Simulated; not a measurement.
Start of a relaxation of fluorite (1 1 0) on 3C silicon carbide (1 1 0) (film strained to the substrate, faces as cut), prepared with a machine-learned potential:

```
CELL_PARAMETERS angstrom
      7.58638     0.00000    -0.03185
      0.00000     5.36438    -0.01462
     -0.11992    -0.07806    28.78263
ATOMIC_POSITIONS crystal
  C  0.48833 0.27400 0.04078
  C  0.81496 0.90361 0.04332
  C  0.14393 0.58280 0.04278
  C  0.15857 0.09301 0.09338
  C  0.48596 0.76202 0.09792
  C  0.82024 0.41372 0.09763
  C  0.15970 0.59417 0.14919
  C  0.49225 0.26371 0.14963
  C  0.82880 0.92422 0.15001
  C  0.83004 0.42718 0.20356
  C  0.16416 0.09536 0.20215
  C  0.49671 0.76213 0.20352
  C  0.83389 0.92948 0.25674
  C  0.16675 0.59614 0.25645
  C  0.49977 0.26302 0.25680
  C  0.50233 0.76460 0.31017
  C  0.83598 0.43092 0.31038
  C  0.16987 0.09809 0.30999
  C  0.50454 0.26789 0.36396
  C  0.83835 0.93244 0.36352
  C  0.17087 0.59965 0.36374
  C  0.17369 0.10144 0.41740
  C  0.50548 0.77166 0.41652
  C  0.83859 0.43333 0.41750
  C  0.16853 0.59757 0.47026
  C  0.50637 0.27342 0.47104
  C  0.84014 0.92703 0.46935
  C  0.83235 0.41775 0.52606
  C  0.17795 0.10425 0.52604
  C  0.50529 0.77216 0.52156
  Si 0.23599 0.75650 0.09326
  Si 0.57063 0.42988 0.09475
  Si 0.90870 0.08241 0.09413
  Si 0.24816 0.27638 0.04160
  Si 0.58403 0.96893 0.05271
  Si 0.90505 0.59058 0.04715
  Si 0.91457 0.09427 0.20271
  Si 0.24641 0.76121 0.20225
  Si 0.57980 0.42852 0.20290
  Si 0.91043 0.59098 0.14966
  Si 0.24268 0.26012 0.14756
  Si 0.57810 0.93140 0.15053
  Si 0.58610 0.43176 0.31038
  Si 0.92019 0.09818 0.31019
  Si 0.25245 0.76438 0.31015
  Si 0.58391 0.93031 0.25677
  Si 0.91701 0.59633 0.25674
  Si 0.24994 0.26250 0.25600
  Si 0.25578 0.76817 0.41764
  Si 0.58893 0.43851 0.41794
  Si 0.92397 0.10116 0.41706
  Si 0.25477 0.26620 0.36415
  Si 0.58820 0.93487 0.36380
  Si 0.92083 0.59853 0.36445
  Si 0.93829 0.11789 0.51774
  Si 0.26691 0.78630 0.51962
  Si 0.59373 0.46179 0.52263
  Si 0.91825 0.59194 0.47354
  Si 0.25792 0.26764 0.47234
  Si 0.58916 0.94040 0.47150
  Ca 0.53408 0.74155 0.69039
  Ca 0.03537 0.69487 0.67833
  Ca 0.78535 0.18805 0.61574
  Ca 0.27001 0.16030 0.61161
  Ca 0.04763 0.74472 0.82335
  Ca 0.54405 0.73815 0.82652
  Ca 0.28997 0.23359 0.75204
  Ca 0.79262 0.24150 0.75274
  Ca 0.58206 0.69041 0.96459
  Ca 0.06732 0.76021 0.96258
  Ca 0.80790 0.21177 0.89068
  Ca 0.30143 0.26611 0.89267
  F  0.75238 0.45904 0.67966
  F  0.32565 0.44852 0.67769
  F  0.03614 0.40237 0.62485
  F  0.51845 0.34524 0.57533
  F  0.01409 0.91780 0.61245
  F  0.53449 0.95803 0.62628
  F  0.80575 0.96819 0.68865
  F  0.26440 0.96009 0.68792
  F  0.28939 0.49637 0.82738
  F  0.80764 0.47962 0.82092
  F  0.53495 0.49704 0.75866
  F  0.04842 0.49876 0.74898
  F  0.54616 0.99384 0.75435
  F  0.03729 0.00185 0.76135
  F  0.30891 0.00345 0.82186
  F  0.78645 0.98159 0.82711
  F  0.83289 0.46145 0.99063
  F  0.31721 0.57158 0.94683
  F  0.02392 0.49042 0.89823
  F  0.58702 0.48162 0.89446
  F  0.08292 0.98754 0.89203
  F  0.51231 0.97796 0.90110
  F  0.80797 0.91747 0.94321
  F  0.18212 0.12411 0.99044
```

Method: PBE (plane waves to 420 eV, PAW). No spin–orbit coupling; the runs are not spin-polarised. Its k-point mesh 3×4×1, Fermi–Dirac width 0.05 eV.

Held fixed: cell quantities a, b, gamma; free forces relaxed under 0.04 eV/Å.

What does it relax into, and how much energy is released?

The energy falls by 1.107 eV, and the end has space group P1.

```
CELL_PARAMETERS angstrom
      7.58395    -0.00099    -0.19493
     -0.00053     5.36417    -0.05024
     -0.73656    -0.26785    29.26562
ATOMIC_POSITIONS crystal
  C  0.43043 0.22344 0.04633
  C  0.75752 0.88128 0.04487
  C  0.09698 0.56183 0.04578
  C  0.10573 0.06444 0.09685
  C  0.43660 0.72574 0.09952
  C  0.77365 0.39268 0.09736
  C  0.11730 0.57112 0.15125
  C  0.45122 0.23775 0.15139
  C  0.78468 0.90281 0.15081
  C  0.79416 0.40744 0.20394
  C  0.12795 0.07517 0.20388
  C  0.46082 0.74099 0.20475
  C  0.80519 0.91332 0.25704
  C  0.13824 0.58022 0.25717
  C  0.47182 0.24701 0.25739
  C  0.48230 0.75237 0.31017
  C  0.81563 0.41849 0.31007
  C  0.14907 0.08562 0.30999
  C  0.49306 0.25789 0.36331
  C  0.82596 0.92296 0.36285
  C  0.15909 0.59017 0.36298
  C  0.17065 0.09720 0.41611
  C  0.50457 0.76509 0.41601
  C  0.83720 0.42939 0.41642
  C  0.17771 0.59713 0.46923
  C  0.51339 0.26866 0.46979
  C  0.84568 0.92718 0.46907
  C  0.85342 0.42961 0.52241
  C  0.19148 0.10559 0.52241
  C  0.52314 0.77348 0.52093
  Si 0.18740 0.73225 0.09712
  Si 0.52561 0.39757 0.09711
  Si 0.85689 0.06182 0.09614
  Si 0.19150 0.24970 0.04821
  Si 0.53129 0.93091 0.05795
  Si 0.85743 0.57128 0.04853
  Si 0.87805 0.07421 0.20371
  Si 0.21040 0.74147 0.20394
  Si 0.54430 0.40785 0.20420
  Si 0.86786 0.56875 0.15088
  Si 0.20020 0.23742 0.15068
  Si 0.53497 0.90488 0.15264
  Si 0.56563 0.41904 0.31016
  Si 0.89914 0.08541 0.30979
  Si 0.23232 0.75238 0.30984
  Si 0.55526 0.91401 0.25731
  Si 0.88824 0.57979 0.25688
  Si 0.22177 0.24701 0.25683
  Si 0.25456 0.76404 0.41509
  Si 0.58682 0.43086 0.41620
  Si 0.92035 0.09618 0.41509
  Si 0.24329 0.25724 0.36290
  Si 0.57587 0.92427 0.36303
  Si 0.90895 0.58950 0.36315
  Si 0.95645 0.13735 0.51169
  Si 0.29175 0.80661 0.51169
  Si 0.61325 0.46029 0.51914
  Si 0.92957 0.59685 0.47121
  Si 0.26662 0.26927 0.46984
  Si 0.59666 0.93790 0.47031
  Ca 0.56619 0.76113 0.69095
  Ca 0.06682 0.71596 0.67939
  Ca 0.80990 0.20186 0.61858
  Ca 0.29106 0.18385 0.61064
  Ca 0.09375 0.77829 0.82442
  Ca 0.59266 0.76110 0.82398
  Ca 0.32808 0.25117 0.75221
  Ca 0.83335 0.26200 0.75315
  Ca 0.63080 0.78513 0.96087
  Ca 0.11213 0.73419 0.96680
  Ca 0.85667 0.24134 0.89033
  Ca 0.35273 0.30722 0.88984
  F  0.78582 0.47864 0.68079
  F  0.35536 0.46972 0.67696
  F  0.05933 0.42521 0.62496
  F  0.55449 0.34898 0.57125
  F  0.04251 0.94038 0.61411
  F  0.55377 0.98992 0.62886
  F  0.83597 0.98611 0.68909
  F  0.29835 0.97893 0.68974
  F  0.33352 0.52603 0.82485
  F  0.85614 0.50586 0.82010
  F  0.57463 0.51515 0.75770
  F  0.08635 0.51295 0.74778
  F  0.58727 0.01216 0.75447
  F  0.07624 0.01811 0.76172
  F  0.35891 0.03145 0.82080
  F  0.83266 0.01075 0.82673
  F  0.79159 0.45224 0.99338
  F  0.37414 0.59931 0.94988
  F  0.08024 0.51183 0.89767
  F  0.63114 0.52487 0.89094
  F  0.13993 0.02093 0.88977
  F  0.57071 0.03328 0.89929
  F  0.87458 0.90831 0.93557
  F  0.12523 0.12342 0.99591
```
